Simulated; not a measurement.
Point defect F interstitial in rutile SnO2

The numbers are results of PBE, PAW (plane waves to 420 eV), not measurements. The supercell holds 72 host sites (2×2×3 repeats of the unit cell), with a 2×2×2 shifted k-point sampling for the final energies. Site at the start: void with 4O nearest. Charged cells carry a point-charge image correction with potential alignment at far atoms. Dielectric constants: PBE linear response of the host. Host gap at this level: 0.68 eV. These values are not converged in cell size to better than tenths of an eV. PBE underestimates the host's gap, which shifts levels and can delocalise carriers. Spin–orbit coupling is left out. Each state is the lowest found from its start.

Formation energies E_f are given with the Fermi level at the valence-band maximum. Chemical conditions: O-rich (Δμ(F) = -1.73 eV, bounded by SnF4 (I4/mmm); only phases computed here count, gases as isolated molecules at 0 K); Sn-rich (Δμ(F) = -3.29 eV, bounded by litharge SnO, SnF2 (C2/c); only phases computed here count, gases as isolated molecules at 0 K). Reference phases: F: F2 molecule in a box.

In at least one state atoms left their starting sites on relaxation (a large move, or an atom on the emptied site), so the name describes the start.

The name describes the start; the neighbours show where the added atom ended.

| charge | moment (μB) | largest move off a lattice site (Å) | neighbours of the added atom at the end (Å) | image correction with alignment (eV) | E_f, O-rich (eV) | E_f, Sn-rich (eV) |
|---|---|---|---|---|---|---|
| +1 | not spin-polarised | 2.02 | Sn 2.12, Sn 2.25, O 2.31, Sn 2.32 | 0.24 | 2.01 | 3.57 |
| 0 | 1.0 | 0.75 | O 2.02, Sn 2.14, O 2.33, Sn 2.40, O 2.46, O 2.54 | 0.00 | 3.11 | 4.67 |
| −1 | not spin-polarised | 0.57 | Sn 2.27, O 2.31, Sn 2.32, O 2.35, O 2.36, O 2.43 | 0.02 | 3.53 | 5.09 |

No other site or start that was run ended lower by more than 0.1 eV.

Transition levels above the valence-band maximum: ε(+1/0) = 1.10 eV; ε(0/−1) = 0.41 eV. On the lower envelope of the bound states, inside the gap: none; the others aren't thermodynamic. The +1 state is lowest throughout this small PBE gap, but at the conduction-band edge −1 comes so close that the cell-size error could change the order.

Flagged in the runs: a doubtful potential alignment, a host whose relaxation on this sampling wasn't shown to rest, a strain field that reaches the edge of the cell.
